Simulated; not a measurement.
Response to strain in HgS

The parent structure is HgS (space group P3_221, No. 154; a = 4.465 Å, c = 9.758 Å; made of chains). Axes: x lies along a and z along c of the hexagonal cell.

Strains are applied to the cell and any free atomic positions relax.

Levels (PAW): PBE (420 eV, without spin-orbit coupling); HSE06 (420 eV, no spin-orbit coupling); PBE+SOC (420 eV, with spin-orbit coupling).

Band gaps by level, all at the geometries relaxed with PBE:

| case | PBE | HSE06 | PBE+SOC |
|---|---|---|---|
| base | 1.83 eV | 2.78 eV | 1.83 eV |
| uniaxial strain ε_zz = +3.00 % | 1.84 eV | 2.80 eV | 1.85 eV |
| tensor shear ε_yz = +0.99 % | 1.83 eV | 2.77 eV | 1.83 eV |

Single points use the geometry relaxed with PBE. HSE06 gaps are upper bounds: they are read on a 6×6×2 k-mesh with no full band path, and this mesh misses the point (0, 0, 1/3) where PBE puts the valence-band maximum of the base crystal. In PBE the highest valence level at Γ lies 0.04 eV below that maximum, so the small HSE06 shifts with strain are not resolved. Differences between runs with and without spin-orbit coupling are approximate. With Hg present, leaving out spin-orbit coupling can change the band edges. No phonon test of stability was made. No dispersion term is included, though the crystal is made of layers, chains or molecules, so its spacings can come out too wide.
